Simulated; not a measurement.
Take PbSe in the rock salt structure (space group Fm-3m, No. 225; a = 6.178 Å) as the base. Axes: x, y, z lie along the cube axes.

Calculations: r2SCAN, spin-orbit coupling left out, earlier PAW set.

Strains are applied to the cell and any free atomic positions relax; under biaxial strain the out-of-plane vector relaxes too.

One change was made to it. Results:

The energy grows by 1.1 meV/atom; the band gap increases by 0.03 eV, from 0.67 eV to 0.70 eV; the shortest interatomic distance remains 3.089 Å.

**Question.** Which of these changes matches the shifts?
(A) biaxial strain +3.29 %, plane normal [111], relaxed out of plane
(B) uniaxial strain ε_xx = +1.00 %
(C) isotropic strain +2.00 %

**Answer.** B, uniaxial strain ε_xx = +1.00 %. For comparison, the band gap in the other runs: biaxial strain +3.29 %, plane normal [111], relaxed out of plane gives 0.36 eV; isotropic strain +2.00 % gives 0.85 eV.

With Pb present, leaving out spin-orbit coupling can change the band edges. No phonon test of stability was made.
